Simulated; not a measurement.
LiBr (rock salt type) under epitaxial strain on (110)

In-plane vectors held, the normal and the atoms relaxed at PBE; strains carry about 0.1 % of mesh error. Materials are held in the type named, stable or not.

Levels used, each named beside its values: PBE (plane waves to 420 eV, PAW); PBE with spin-orbit coupling (plane waves to 420 eV, PAW); HSE06 (plane waves to 420 eV, PAW). Geometries and values that name no level are of the first. Values not marked SOC have no spin–orbit coupling; PBE gaps are too small against experiment. HSE06 ran on meshes of its own (5×4×5); its edges and gaps are taken over the mesh and over extra points off it, mostly where PBE has its edges.

```json
[
 {"in-plane lattice of": "MgSe", "strain a1 (%)": "-0.04", "strain a2 (%)": "-0.05", "strain along the normal (%)": "+0.04", "PBE gap (eV)": "4.91", "HSE06 gap (eV)": "6.13", "HSE06+SOC gap (eV)": "–"},
 {"in-plane lattice of": "BaO", "strain a1 (%)": "+1.16", "strain a2 (%)": "+1.16", "strain along the normal (%)": "-0.61", "PBE gap (eV)": "4.79", "HSE06 gap (eV)": "6.01", "HSE06+SOC gap (eV)": "–"},
 {"in-plane lattice of": "NaCl", "strain a1 (%)": "+3.40", "strain a2 (%)": "+3.40", "strain along the normal (%)": "-1.65", "PBE gap (eV)": "4.56", "HSE06 gap (eV)": "5.76", "HSE06+SOC gap (eV)": "–"},
 {"in-plane lattice of": "CaS", "strain a1 (%)": "+3.66", "strain a2 (%)": "+3.66", "strain along the normal (%)": "-1.75", "PBE gap (eV)": "4.53", "HSE06 gap (eV)": "5.73", "HSE06+SOC gap (eV)": "–"}
]
```
